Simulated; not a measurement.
All values below come from PBE (plane waves to 420 eV, PAW).

Planar average of the electrostatic potential across the slab, in eV from the Fermi level, for H on the unreconstructed (101) (indexed on the two-atom tetragonal cell) surface of TiAl (top plane Al + Ti), one in a 2x1 cell, started at the site 'hollow Al-Ti-Ti over Al at depth 2.4 Å':

(z (Å), V (eV)): (5.20, 4.30); (5.49, 4.29); (5.78, 4.29); (6.07, 4.28); (6.36, 4.27); (6.64, 4.24); (6.93, 4.19); (7.22, 4.08); (7.51, 3.86); (7.80, 3.42); (8.09, 2.58); (8.38, 0.99); (8.67, -2.05); (8.96, -6.28); (9.24, -9.12); (9.53, -10.15); (9.82, -9.44); (10.11, -6.44); (10.40, -2.19); (10.69, -0.45); (10.98, -2.16); (11.27, -6.36); (11.56, -9.34); (11.84, -10.29); (12.13, -9.44); (12.42, -6.43); (12.71, -2.15); (13.00, -0.42); (13.29, -2.11); (13.58, -6.36); (13.87, -9.39); (14.16, -10.31); (14.44, -9.42); (14.73, -6.46); (15.02, -2.25); (15.31, -0.52); (15.60, -2.29); (15.89, -6.56); (16.18, -9.56); (16.47, -10.27); (16.76, -9.24); (17.04, -6.52); (17.33, -2.81); (17.62, 0.30); (17.91, 2.37); (18.20, 3.34); (18.49, 3.82); (18.78, 4.05); (19.07, 4.16); (19.36, 4.21); (19.64, 4.24); (19.93, 4.25); (20.22, 4.26); (20.51, 4.26); (20.80, 4.26); (21.09, 4.26); (21.38, 4.26); (21.67, 4.26)

Set-up: 17 atoms, 7.1 Å thick at the start under the adsorbate (thin: gaps and levels are the slab's own); mesh 5x6x1; 0.1 eV smearing; dipole correction on; 8 atoms held, the rest relaxed; start symmetry kept, larger cells not searched; no spin, no spin-orbit, no U, no dispersion correction.

The vacuum level lies 4.26 eV above the Fermi level over the top face and 4.30 eV above it under the bottom face.
